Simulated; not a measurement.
Start from SiS$_{2}$ (space group I-42d, No. 122).

```xyz
6
Lattice="-2.8258 2.8258 4.3594 2.8258 -2.8258 4.3594 2.8258 2.8258 -4.3594" Properties=species:S:1:pos:R:3 pbc="T T T"
Si     0.0000     2.8258     2.1797
Si     0.0000     0.0000     0.0000
S      1.4129     1.2074    -1.0898
S      1.2074     4.2386     1.0898
S      1.4129     1.6184     3.2695
S      1.6184    -1.4129     5.4492
```

Level of theory: PBE (PAW; 420 eV plane waves; no spin-orbit coupling), earlier PAW set.

One change was made to it. Results:

The electron mass amounts to 0.39 mₑ along c, 0.53 mₑ across (at Γ); the smallest direct gap shrinks by 0.38 eV, from 3.29 eV to 2.91 eV; the shortest interatomic distance falls by 0.0157 Å (2.154 Å → 2.139 Å); the gap character becomes indirect, S₀–Γ (10 % along) → Γ (base: indirect, S → M–S (67 % along)).

**Question.** Which of these changes matches the shifts?
A. pressure 7.5 GPa
B. pressure 3 GPa
C. pressure 0.3 GPa

**Answer.** B, pressure 3 GPa. For comparison, the electron mass in the other runs: pressure 0.3 GPa gives 0.40 mₑ along c, 0.68 mₑ across (at Γ); pressure 7.5 GPa gives 0.44 mₑ along c, 0.38 mₑ across (at Γ).

Load acts through the strain it causes; cell and atoms are relaxed under it. Masses are band curvatures over ±0.01 Å⁻¹ around the edge. No phonon test of stability was made. No other phases were tried under pressure.
